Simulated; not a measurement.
O on the C site in rock-salt TiC. Computed with PBE, PAW (plane waves to 420 eV).

Input file:

Input:
```yaml
crystal:
  lattice:
    - [8.66605488, 0.0, 0.0]
    - [0.0, 8.66605488, 0.0]
    - [0.0, 0.0, 8.66605488]
  atoms:
    - { symbol: Ti, position: [0.0, 0.0, 0.0] }
    - { symbol: Ti, position: [0.0, 0.25, 0.25] }
    - { symbol: Ti, position: [0.25, 0.0, 0.25] }
    - { symbol: Ti, position: [0.25, 0.25, 0.0] }
    - { symbol: O, position: [0.0, 0.0, 0.25] }
    - { symbol: C, position: [0.0, 0.25, 0.0] }
    - { symbol: C, position: [0.25, 0.0, 0.0] }
    - { symbol: C, position: [0.25, 0.25, 0.25] }
    - { symbol: Ti, position: [0.0, 0.0, 0.5] }
    - { symbol: Ti, position: [0.0, 0.25, 0.75] }
    - { symbol: Ti, position: [0.25, 0.0, 0.75] }
    - { symbol: Ti, position: [0.25, 0.25, 0.5] }
    - { symbol: C, position: [0.0, 0.0, 0.75] }
    - { symbol: C, position: [0.0, 0.25, 0.5] }
    - { symbol: C, position: [0.25, 0.0, 0.5] }
    - { symbol: C, position: [0.25, 0.25, 0.75] }
    - { symbol: Ti, position: [0.0, 0.5, 0.0] }
    - { symbol: Ti, position: [0.0, 0.75, 0.25] }
    - { symbol: Ti, position: [0.25, 0.5, 0.25] }
    - { symbol: Ti, position: [0.25, 0.75, 0.0] }
    - { symbol: C, position: [0.0, 0.5, 0.25] }
    - { symbol: C, position: [0.0, 0.75, 0.0] }
    - { symbol: C, position: [0.25, 0.5, 0.0] }
    - { symbol: C, position: [0.25, 0.75, 0.25] }
    - { symbol: Ti, position: [0.0, 0.5, 0.5] }
    - { symbol: Ti, position: [0.0, 0.75, 0.75] }
    - { symbol: Ti, position: [0.25, 0.5, 0.75] }
    - { symbol: Ti, position: [0.25, 0.75, 0.5] }
    - { symbol: C, position: [0.0, 0.5, 0.75] }
    - { symbol: C, position: [0.0, 0.75, 0.5] }
    - { symbol: C, position: [0.25, 0.5, 0.5] }
    - { symbol: C, position: [0.25, 0.75, 0.75] }
    - { symbol: Ti, position: [0.5, 0.0, 0.0] }
    - { symbol: Ti, position: [0.5, 0.25, 0.25] }
    - { symbol: Ti, position: [0.75, 0.0, 0.25] }
    - { symbol: Ti, position: [0.75, 0.25, 0.0] }
    - { symbol: C, position: [0.5, 0.0, 0.25] }
    - { symbol: C, position: [0.5, 0.25, 0.0] }
    - { symbol: C, position: [0.75, 0.0, 0.0] }
    - { symbol: C, position: [0.75, 0.25, 0.25] }
    - { symbol: Ti, position: [0.5, 0.0, 0.5] }
    - { symbol: Ti, position: [0.5, 0.25, 0.75] }
    - { symbol: Ti, position: [0.75, 0.0, 0.75] }
    - { symbol: Ti, position: [0.75, 0.25, 0.5] }
    - { symbol: C, position: [0.5, 0.0, 0.75] }
    - { symbol: C, position: [0.5, 0.25, 0.5] }
    - { symbol: C, position: [0.75, 0.0, 0.5] }
    - { symbol: C, position: [0.75, 0.25, 0.75] }
    - { symbol: Ti, position: [0.5, 0.5, 0.0] }
    - { symbol: Ti, position: [0.5, 0.75, 0.25] }
    - { symbol: Ti, position: [0.75, 0.5, 0.25] }
    - { symbol: Ti, position: [0.75, 0.75, 0.0] }
    - { symbol: C, position: [0.5, 0.5, 0.25] }
    - { symbol: C, position: [0.5, 0.75, 0.0] }
    - { symbol: C, position: [0.75, 0.5, 0.0] }
    - { symbol: C, position: [0.75, 0.75, 0.25] }
    - { symbol: Ti, position: [0.5, 0.5, 0.5] }
    - { symbol: Ti, position: [0.5, 0.75, 0.75] }
    - { symbol: Ti, position: [0.75, 0.5, 0.75] }
    - { symbol: Ti, position: [0.75, 0.75, 0.5] }
    - { symbol: C, position: [0.5, 0.5, 0.75] }
    - { symbol: C, position: [0.5, 0.75, 0.5] }
    - { symbol: C, position: [0.75, 0.5, 0.5] }
    - { symbol: C, position: [0.75, 0.75, 0.75] }
  host:
    repeats: [2, 2, 2]
    atoms:
      - { symbol: Ti, position: [0.0, 0.0, 0.0] }
      - { symbol: Ti, position: [0.0, 0.5, 0.5] }
      - { symbol: Ti, position: [0.5, 0.0, 0.5] }
      - { symbol: Ti, position: [0.5, 0.5, 0.0] }
      - { symbol: C, position: [0.0, 0.0, 0.5] }
      - { symbol: C, position: [0.0, 0.5, 0.0] }
      - { symbol: C, position: [0.5, 0.0, 0.0] }
      - { symbol: C, position: [0.5, 0.5, 0.5] }
basis:
  ecutwfc: 420
  ecutrho_ratio: 4
  xc_grid: 2
kpoints:
  mp_grid: { grid: [4, 4, 4], shift: [0.5, 0.5, 0.5] }
hamiltonian:
  xc: pbe
  dispersion: none
  pseudopotentials: { kind: paw }
scf:
  n_extra_bands: 61
  occupations: { method: fermi_dirac, width: 0.05 }
relax:
  f_tol: 0.02
  max_steps: 90
checkpoint:
  write: qp0m0.run
  write_every: 1000
output:
  forces: true
```

Output (later SCF tables left out, long numbers rounded):

```
Relaxation: its limit of steps is 90 (relax.max_steps)
WARN dft: RAYON_NUM_THREADS=4 ignored (pool sized by the plan → 4); use --threads N
Pseudopotentials: kind: paw
Pseudopotential: Ti, paw, valence charge 12
Pseudopotential: O, paw, valence charge 6
Pseudopotential: C, paw, valence charge 4
Functional definition: PBE
Crystal: 64 atoms, lattice volume = 650.825 Å³
Basis set: ecut = 420 eV, 12797 PW (Γ), exchange–correlation on 120×120×120 points (8 copies of the dense FFT grid, shifted against one another)
Bands: 318, of which v1, the nominal top of the filled ones, is band 257 counted from 1 (256 counted from 0)
Symmetry: 48 space group operations
Space group: Pm-3m (ITA 221), of the structure as read, at distance tolerance 8.7e-5 Å
k-points: 4 of 64
Initial density: superposition of atomic densities (neutral atoms: chi_scale 0, normalization atom), corrected by the library's trained network
Initial wavefunctions: pseudopotential atomic-orbital guess
Eigensolver: davidson
Functional: x = pbe(κ = 0.804, μ = 0.219515), c = pbe(β = 0.066725)
SCF iter   1: F=—  HF=-88391.031151 eV  |F-HF|=—  |Δ(HF+E_count)|=         —  Δρ=4.98e-3  dr2=4.52e-1  ethr=1.77e-3  ⟨swp⟩=4.0  Hψ=4545  notcnv=0  defer=5
all-band conjugate gradients solve this SCF's bands
preconditioner: auto → Kerker (q_TF=auto, 2.623 Å⁻¹)
SCF iter   2: F=—  HF=-88390.997131 eV  |F-HF|=—  |Δ(HF+E_count)|=   3.40e-2  Δρ=2.42e-3  dr2=1.78e-1  ethr=8.79e-5  ⟨swp⟩=2.0  Hψ=2052  notcnv=0  defer=123
SCF iter   3: F=—  HF=-88390.980849 eV  |F-HF|=—  |Δ(HF+E_count)|=   1.63e-2  Δρ=6.90e-4  dr2=2.14e-2  ethr=3.46e-5  ⟨swp⟩=2.0  Hψ=1544  notcnv=0  defer=123
SCF iter   4: F=—  HF=-88390.977999 eV  |F-HF|=—  |Δ(HF+E_count)|=   2.85e-3  Δρ=3.07e-4  dr2=1.96e-3  ethr=4.17e-6  ⟨swp⟩=2.0  Hψ=1595  notcnv=0  defer=148
SCF iter   5: F=—  HF=-88390.976188 eV  |F-HF|=—  |Δ(HF+E_count)|=   1.81e-3  Δρ=1.23e-4  dr2=1.18e-4  ethr=3.81e-7  ⟨swp⟩=2.0  Hψ=2106  notcnv=0  defer=152
SCF iter   6: F=-88390.976166 eV  HF=-88390.976171 eV  |F-HF|=4.79e-6  |Δ(HF+E_count)|=   1.71e-5  Δρ=3.07e-5  dr2=8.89e-6  ethr=1.95e-9  ⟨swp⟩=3.0  Hψ=4365  notcnv=0
SCF 1 converged in 6 iterations: F = -88390.976166 eV  dr2 = 8.89e-6
relax step   1: F+E_penalty+E_count = -88390.97616584 eV  Δ(F+E_penalty+E_count) = +0.000e0 eV  max|allowed force component| = 1.038e0 eV/Å  Δτ_max = 0.0000 Å  (6 SCF iters, dr2 threshold 1.00e-5 eV, accepted)
relax step   2: F+E_penalty+E_count = -88391.11712711 eV  Δ(F+E_penalty+E_count) = -1.410e-1 eV  max|allowed force component| = 1.383e-1 eV/Å  Δτ_max = 0.0376 Å  (6 SCF iters, dr2 threshold 6.73e-5 eV, accepted)
relax step   3: F+E_penalty+E_count = -88391.12180636 eV  Δ(F+E_penalty+E_count) = -4.679e-3 eV  max|allowed force component| = 3.944e-2 eV/Å  Δτ_max = 0.0055 Å  (6 SCF iters, dr2 threshold 1.20e-6 eV, accepted)
relax step   4: F+E_penalty+E_count = -88391.12203092 eV  Δ(F+E_penalty+E_count) = -2.246e-4 eV  max|allowed force component| = 1.003e-3 eV/Å  Δτ_max = 0.0015 Å  (6 SCF iters, accepted)
the relaxation is at rest under the 48 symmetry operations that the run kept from its start: a minimum is not shown …
SCF converged after 6 iterations
Free energy (F): -88391.122031 eV
Harris-Foulkes:  -88391.122031 eV  (|F-HF|=7.86e-9)
Internal energy: -88391.038985 eV  (E = F + TS)
E sigma→0 (E₀):  -88391.080508 eV
Entropy (-TS):   -0.083046 eV (-1.298 meV/atom)
Fermi energy:    14.777546 eV
--- Per-component energies (eV) ---
  E_band       = -3567.775153
  E_kinetic    = 11680.641939
  E_local      = -25006.645170  (includes V_loc(G=0)·N_el)
  E_nonlocal   = 1043.797140
  E_hartree    = 10137.866357
  E_xc         = -4742.669182
  E_vxc        = -5925.177284  (∫ρ·V_xc dr)
  E_paw        = -36706.652881  (= ΣΔE_a)
  E_vpaw       = -5636.129566  (= ΣTr[D̂ρ^β])
  E_aug_tail   = 0.007272  (compensation charges beyond the density's cutoff)
  E_ewald      = -44797.384460
  E_smearing   = -0.083046  (= −TS)
  E_closure    = 0.000000  (closes the sum)
  Σ components = -88391.122031   (vs F -88391.122031, Δ=0.00e0)
  [band-id]    e_kinetic+e_local+e_nonlocal+2·e_hartree+e_vxc+e_vpaw+e_augmentation_tail = -3567.772955   (vs E_band -3567.775153, Δ=2.20e-3)
--- Forces (eV/Å), atoms counted from 1 ---
  atom   1  Ti    -0.00000000     0.00000000    -0.00063105
  atom   2  Ti     0.00000000     0.00063105     0.00000000
  atom   3  Ti     0.00063105    -0.00000000    -0.00000000
  atom   4  Ti     0.00054352     0.00054352    -0.00054352
  atom   5  O     -0.00000000    -0.00000000     0.00000000
  atom   6  C     -0.00000000     0.00100296    -0.00100296
  atom   7  C      0.00100296     0.00000000    -0.00100296
  atom   8  C      0.00100296     0.00100296     0.00000000
  atom   9  Ti    -0.00000000     0.00000000     0.00063105
  atom  10  Ti    -0.00000000     0.00062874     0.00000000
  atom  11  Ti     0.00062874     0.00000000     0.00000000
  atom  12  Ti     0.00054352     0.00054352     0.00054352
  atom  13  C      0.00000000    -0.00000000    -0.00000000
  atom  14  C     -0.00000000     0.00100296     0.00100296
  atom  15  C      0.00100296     0.00000000     0.00100296
  atom  16  C      0.00082930     0.00082930    -0.00000000
  atom  17  Ti     0.00000000     0.00000000    -0.00062874
  atom  18  Ti    -0.00000000    -0.00063105     0.00000000
  atom  19  Ti     0.00062874    -0.00000000     0.00000000
  atom  20  Ti     0.00054352    -0.00054352    -0.00054352
  atom  21  C      0.00000000     0.00000000     0.00000000
  atom  22  C      0.00000000    -0.00100296    -0.00100296
  atom  23  C      0.00082930     0.00000000    -0.00082930
  atom  24  C      0.00100296    -0.00100296    -0.00000000
  atom  25  Ti     0.00000000     0.00000000     0.00062874
  atom  26  Ti     0.00000000    -0.00062874     0.00000000
  atom  27  Ti     0.00008125    -0.00000000     0.00000000
  atom  28  Ti     0.00054352    -0.00054352     0.00054352
  atom  29  C      0.00000000     0.00000000     0.00000000
  atom  30  C      0.00000000    -0.00100296     0.00100296
  atom  31  C      0.00082930     0.00000000     0.00082930
  atom  32  C      0.00082930    -0.00082930    -0.00000000
  atom  33  Ti     0.00000000     0.00000000    -0.00062874
  atom  34  Ti     0.00000000     0.00062874     0.00000000
  atom  35  Ti    -0.00063105     0.00000000    -0.00000000
  atom  36  Ti    -0.00054352     0.00054352    -0.00054352
  atom  37  C      0.00000000    -0.00000000    -0.00000000
  atom  38  C     -0.00000000     0.00082930    -0.00082930
  atom  39  C     -0.00100296    -0.00000000    -0.00100296
  atom  40  C     -0.00100296     0.00100296     0.00000000
  atom  41  Ti     0.00000000     0.00000000     0.00062874
  atom  42  Ti     0.00000000     0.00008125    -0.00000000
  atom  43  Ti    -0.00062874     0.00000000     0.00000000
  atom  44  Ti    -0.00054352     0.00054352     0.00054352
  atom  45  C      0.00000000    -0.00000000     0.00000000
  atom  46  C     -0.00000000     0.00082930     0.00082930
  atom  47  C     -0.00100296    -0.00000000     0.00100296
  atom  48  C     -0.00082930     0.00082930     0.00000000
  atom  49  Ti     0.00000000     0.00000000    -0.00008125
  atom  50  Ti    -0.00000000    -0.00062874     0.00000000
  atom  51  Ti    -0.00062874     0.00000000     0.00000000
  atom  52  Ti    -0.00054352    -0.00054352    -0.00054352
  atom  53  C      0.00000000     0.00000000     0.00000000
  atom  54  C      0.00000000    -0.00082930    -0.00082930
  atom  55  C     -0.00082930    -0.00000000    -0.00082930
  atom  56  C     -0.00100296    -0.00100296    -0.00000000
  atom  57  Ti     0.00000000     0.00000000     0.00008125
  atom  58  Ti    -0.00000000    -0.00008125    -0.00000000
  atom  59  Ti    -0.00008125     0.00000000     0.00000000
  atom  60  Ti    -0.00054352    -0.00054352     0.00054352
  atom  61  C      0.00000000    -0.00000000     0.00000000
  atom  62  C      0.00000000    -0.00082930     0.00082930
  atom  63  C     -0.00082930    -0.00000000     0.00082930
  atom  64  C     -0.00082930    -0.00082930    -0.00000000
  max |Σ_I F_I| component: 1.91e-17 eV/Å
--- Band table ---
  band table: none
--- Relaxed structure (4 steps of the walk, 4 accepted, 0 SCFs on fresh bases) ---
  F+E_penalty+E_count = -88391.12203092 eV   max|allowed force component| = 1.003e-3 eV/Å
  atoms:
    - { symbol: Ti, position: [-3.06908e-20, -3.71173e-20, -0.004633] }
    - { symbol: Ti, position: [-3.06908e-20, 0.254633, 0.25] }
    - { symbol: Ti, position: [0.254633, -3.71173e-20, 0.25] }
    - { symbol: Ti, position: [0.250087, 0.250087, -8.73978e-05] }
    - { symbol: O, position: [-3.06908e-20, -3.71173e-20, 0.25] }
    - { symbol: C, position: [-3.06908e-20, 0.249120, 0.000880] }
    - { symbol: C, position: [0.249120, -3.71173e-20, 0.000880] }
    - { symbol: C, position: [0.249120, 0.249120, 0.25] }
    - { symbol: Ti, position: [-3.06908e-20, -3.71173e-20, 0.504633] }
    - { symbol: Ti, position: [-3.06908e-20, 0.250666, 0.75] }
    - { symbol: Ti, position: [0.250666, -3.71173e-20, 0.75] }
    - { symbol: Ti, position: [0.250087, 0.250087, 0.500087] }
    - { symbol: C, position: [-3.06908e-20, -3.71173e-20, 0.75] }
    - { symbol: C, position: [-3.06908e-20, 0.249120, 0.499120] }
    - { symbol: C, position: [0.249120, -3.71173e-20, 0.499120] }
    - { symbol: C, position: [0.249904, 0.249904, 0.75] }
    - { symbol: Ti, position: [-3.06908e-20, 0.5, -0.000666] }
    - { symbol: Ti, position: [-3.06908e-20, 0.745367, 0.25] }
    - { symbol: Ti, position: [0.250666, 0.5, 0.25] }
    - { symbol: Ti, position: [0.250087, 0.749913, -8.73978e-05] }
    - { symbol: C, position: [-3.06908e-20, 0.5, 0.25] }
    - { symbol: C, position: [-3.06908e-20, 0.750880, 0.000880] }
    - { symbol: C, position: [0.249904, 0.5, 9.58403e-05] }
    - { symbol: C, position: [0.249120, 0.750880, 0.25] }
    - { symbol: Ti, position: [-3.06908e-20, 0.5, 0.500666] }
    - { symbol: Ti, position: [-3.06908e-20, 0.749334, 0.75] }
    - { symbol: Ti, position: [0.250149, 0.5, 0.75] }
    - { symbol: Ti, position: [0.250087, 0.749913, 0.500087] }
    - { symbol: C, position: [-3.06908e-20, 0.5, 0.75] }
    - { symbol: C, position: [-3.06908e-20, 0.750880, 0.499120] }
    - { symbol: C, position: [0.249904, 0.5, 0.499904] }
    - { symbol: C, position: [0.249904, 0.750096, 0.75] }
    - { symbol: Ti, position: [0.5, -3.71173e-20, -0.000666] }
    - { symbol: Ti, position: [0.5, 0.250666, 0.25] }
    - { symbol: Ti, position: [0.745367, -3.71173e-20, 0.25] }
    - { symbol: Ti, position: [0.749913, 0.250087, -8.73978e-05] }
    - { symbol: C, position: [0.5, -3.71173e-20, 0.25] }
    - { symbol: C, position: [0.5, 0.249904, 9.58403e-05] }
    - { symbol: C, position: [0.750880, -3.71173e-20, 0.000880] }
    - { symbol: C, position: [0.750880, 0.249120, 0.25] }
    - { symbol: Ti, position: [0.5, -3.71173e-20, 0.500666] }
    - { symbol: Ti, position: [0.5, 0.250149, 0.75] }
    - { symbol: Ti, position: [0.749334, -3.71173e-20, 0.75] }
    - { symbol: Ti, position: [0.749913, 0.250087, 0.500087] }
    - { symbol: C, position: [0.5, -3.71173e-20, 0.75] }
    - { symbol: C, position: [0.5, 0.249904, 0.499904] }
    - { symbol: C, position: [0.750880, -3.71173e-20, 0.499120] }
    - { symbol: C, position: [0.750096, 0.249904, 0.75] }
    - { symbol: Ti, position: [0.5, 0.5, -0.000149] }
    - { symbol: Ti, position: [0.5, 0.749334, 0.25] }
    - { symbol: Ti, position: [0.749334, 0.5, 0.25] }
    - { symbol: Ti, position: [0.749913, 0.749913, -8.73978e-05] }
    - { symbol: C, position: [0.5, 0.5, 0.25] }
    - { symbol: C, position: [0.5, 0.750096, 9.58403e-05] }
    - { symbol: C, position: [0.750096, 0.5, 9.58403e-05] }
    - { symbol: C, position: [0.750880, 0.750880, 0.25] }
    - { symbol: Ti, position: [0.5, 0.5, 0.500149] }
    - { symbol: Ti, position: [0.5, 0.749851, 0.75] }
    - { symbol: Ti, position: [0.749851, 0.5, 0.75] }
    - { symbol: Ti, position: [0.749913, 0.749913, 0.500087] }
    - { symbol: C, position: [0.5, 0.5, 0.75] }
    - { symbol: C, position: [0.5, 0.750096, 0.499904] }
    - { symbol: C, position: [0.750096, 0.5, 0.499904] }
    - { symbol: C, position: [0.750096, 0.750096, 0.75] }
```
